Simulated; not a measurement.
The reference is TlBr in the CsCl type structure (space group Pm-3m, No. 221; a = 4.053 Å). Axes: x, y, z lie along the cube axes.

Computed with PBE, spin-orbit coupling left out.

Strains are applied to the cell and any free atomic positions relax; under biaxial strain the out-of-plane vector relaxes too.

One change was made to it. Results:

```tsv
quantity	base	after
band gap	1.99 eV	1.97 eV
shortest interatomic distance	3.510 Å	3.478 Å
energy relative to the base (free energy F)	0 meV/atom	+0.7 meV/atom
```

Q: Which of these changes matches the shifts?
A. biaxial strain +1.25 %, plane normal [111], relaxed out of plane
B. biaxial strain −0.83 %, plane normal [111], relaxed out of plane
C. biaxial strain −1.25 %, plane normal [111], relaxed out of plane
D. biaxial strain −2.50 %, plane normal [111], relaxed out of plane
E. biaxial strain +2.50 %, plane normal [111], relaxed out of plane

A: C, biaxial strain −1.25 %, plane normal [111], relaxed out of plane. For comparison, the shortest interatomic distance in the other runs: biaxial strain +1.25 %, plane normal [111], relaxed out of plane gives 3.462 Å; biaxial strain −0.83 %, plane normal [111], relaxed out of plane gives 3.488 Å; biaxial strain −2.50 %, plane normal [111], relaxed out of plane gives 3.449 Å; biaxial strain +2.50 %, plane normal [111], relaxed out of plane gives 3.424 Å.

With Tl present, leaving out spin-orbit coupling can change the band edges. Whether these cells are dynamically stable was not tested.
